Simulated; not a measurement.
Input for (SrTiO3)2/(KTaO3)1 cubic perovskite (001) superlattice on KTaO3 (untilted, as the cell's symmetry holds it, where a distortion can lie lower):

Input:
```yaml
crystal:
  lattice:
    - [4.024596278, 0.0, 0.0]
    - [0.0, 4.024596278, 0.0]
    - [0.0, 0.0, 11.768199141]
  atoms:
    - { symbol: Sr, position: [0.0, 0.0, 0.0] }
    - { symbol: O, position: [0.5, 0.5, 0.0] }
    - { symbol: Ti, position: [0.5, 0.5, 0.1645027] }
    - { symbol: O, position: [0.5, 0.0, 0.1645027] }
    - { symbol: O, position: [0.0, 0.5, 0.1645027] }
    - { symbol: Sr, position: [0.0, 0.0, 0.3290054] }
    - { symbol: O, position: [0.5, 0.5, 0.3290054] }
    - { symbol: Ti, position: [0.5, 0.5, 0.4935081] }
    - { symbol: O, position: [0.5, 0.0, 0.4935081] }
    - { symbol: O, position: [0.0, 0.5, 0.4935081] }
    - { symbol: K, position: [0.0, 0.0, 0.6612568] }
    - { symbol: O, position: [0.5, 0.5, 0.6612568] }
    - { symbol: Ta, position: [0.5, 0.5, 0.8322514] }
    - { symbol: O, position: [0.5, 0.0, 0.8322514] }
    - { symbol: O, position: [0.0, 0.5, 0.8322514] }
basis:
  ecutwfc: 420
  ecutrho_ratio: 4
  xc_grid: 2
kpoints:
  mp_grid: { grid: [9, 9, 3] }
hamiltonian:
  xc: pbe
  dispersion: none
  pseudopotentials: { kind: paw }
scf:
  n_extra_bands: 22
  occupations: { method: fermi_dirac, width: 0.05 }
output:
  forces: true
  stress: true
  eigenstates:
    kpoints:
      - [0, 0, 0]
      - [0, 0, 0.5]
      - [0.5, 0.5, 0]
      - [0.5, 0, 0]
      - [0, 0.5, 0]
    e_range: [-4.0, 6.0]
    localisation: true
relax:
  f_tol: 0.02
  max_steps: 60
  cell: { fix: [a, b, angles], stress_tol: 0.08 }
```

These are PBE (plane waves to 420 eV, PAW) values and carry that method's errors. No spin–orbit coupling; the runs are not spin-polarised. Its k-point mesh 9×9×3, Fermi–Dirac width 0.05 eV.

What does the end of the output print (band table and long remarks left out, numbers rounded to eight decimals)?


```
SCF converged after 6 iterations
Free energy (F): -28686.987294 eV
Harris-Foulkes:  -28686.987294 eV  (|F-HF|=7.28e-12)
Internal energy: -28686.987294 eV  (E = F + TS)
E sigma→0 (E₀):  -28686.987294 eV
Fermi energy:    9.916236 eV
--- Per-component energies (eV) ---
  E_band       = -749.073287
  E_kinetic    = 3228.058658
  E_local      = -7237.414495  (includes V_loc(G=0)·N_el)
  E_nonlocal   = 865.901372
  E_hartree    = 2531.067239
  E_xc         = -1565.383270
  E_vxc        = -1792.322056  (∫ρ·V_xc dr)
  E_paw        = -18078.516541  (= ΣΔE_a)
  E_vpaw       = -875.453334  (= ΣTr[D̂ρ^β])
  E_aug_tail   = 0.022194  (compensation charges beyond the density's cutoff)
  E_ewald      = -8430.722452
  E_smearing   = 0.000000  (= −TS)
  E_closure    = 0.000000  (closes the sum)
  Σ components = -28686.987294   (vs F -28686.987294, Δ=0.00e0)
--- Forces (eV/Å), atoms counted from 1 ---
  atom   1  Sr     0.00000000     0.00000000    -0.00126300
  atom   2  O     0.00000000     0.00000000     0.00778328
  atom   3  Ti    0.00000000     0.00000000     0.00588507
  atom   4  O     0.00000000     0.00000000    -0.00256011
  atom   5  O      0.00000000     0.00000000    -0.00256011
  atom   6  Sr    0.00000000     0.00000000     0.00066567
  atom   7  O      0.00000000     0.00000000    -0.00360032
  atom   8  Ti     0.00000000     0.00000000     0.00118100
  atom   9  O     0.00000000     0.00000000    -0.00051845
  atom  10  O      0.00000000     0.00000000    -0.00051845
  atom  11  K     0.00000000     0.00000000     0.00080664
  atom  12  O      0.00000000     0.00000000    -0.00266500
  atom  13  Ta     0.00000000     0.00000000    -0.00057695
  atom  14  O      0.00000000     0.00000000    -0.00101109
  atom  15  O     0.00000000     0.00000000    -0.00101109
  max |Σ_I F_I| component: 3.71e-5 eV/Å
--- Stress (GPa, compression-positive) ---
       -4.658823       0.000000      0.000000
        0.000000      -4.658823       0.000000
       0.000000       0.000000       0.032362
  P = ⅓ Tr σ = -3.0951 GPa (-30.951 kbar)
--- Relaxed structure (17 steps of the walk, 16 accepted, 2 SCFs on fresh bases) ---
  F+E_penalty+E_count = -28686.98729446 eV   max|allowed force component| = 7.781e-3 eV/Å   (the final SCF, on the basis selected at the relaxed cell)
  cell:  # Å, volume = 192.3465 Å³
    - [4.02459628, 0.0, 0.0]
    - [0.0, 4.02459628, 0.0]
    - [0.0, 0.0, 11.87516729]
  atoms:
    - { symbol: Sr, position: [0.0, 0.0, 0.01227599] }
    - { symbol: O, position: [0.5, 0.5, -0.00442521] }
    - { symbol: Ti, position: [0.5, 0.5, 0.17051969] }
    - { symbol: O, position: [0.5, 0.0, 0.16069912] }
    - { symbol: O, position: [0.0, 0.5, 0.16069912] }
    - { symbol: Sr, position: [0.0, 0.0, 0.33969558] }
    - { symbol: O, position: [0.5, 0.5, 0.32584686] }
    - { symbol: Ti, position: [0.5, 0.5, 0.49806695] }
    - { symbol: O, position: [0.5, 0.0, 0.48587863] }
    - { symbol: O, position: [0.0, 0.5, 0.48587863] }
    - { symbol: K, position: [0.0, 0.0, 0.65358779] }
    - { symbol: O, position: [0.5, 0.5, 0.66263280] }
    - { symbol: Ta, position: [0.5, 0.5, 0.82886820] }
    - { symbol: O, position: [0.5, 0.0, 0.83554342] }
    - { symbol: O, position: [0.0, 0.5, 0.83554342] }
```

Cost: roughly 15 core-minutes.
